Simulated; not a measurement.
# (AlAs)n/(InP)m (110) superlattices, zinc blende type

Atoms and period relaxed at a fixed in-plane lattice; gaps on the mesh and listed points. Materials are held in the type named, stable or not.

Calculation: PBE (plane waves to 420 eV, PAW). No spin–orbit coupling; PBE gaps are too small against experiment.

```csv
n/m,in-plane lattice,period (Å),PBE gap (eV)
(1) 7/7,AlAs,29.32,0.88
(2) 3/7,Ge,21.16,0.76
(3) 5/3,Ge,16.54,1.17
(4) 6/4,Ge,20.73,1.08
(5) 6/6,Ge,25.04,0.93
(6) 7/7,InP,(withheld),(withheld)
```

Problem. Some entries are withheld; supply them.

Solution. 
- (6) 7/7, PBE gap (eV): 0.69
- (6) 7/7, period (Å): 28.62
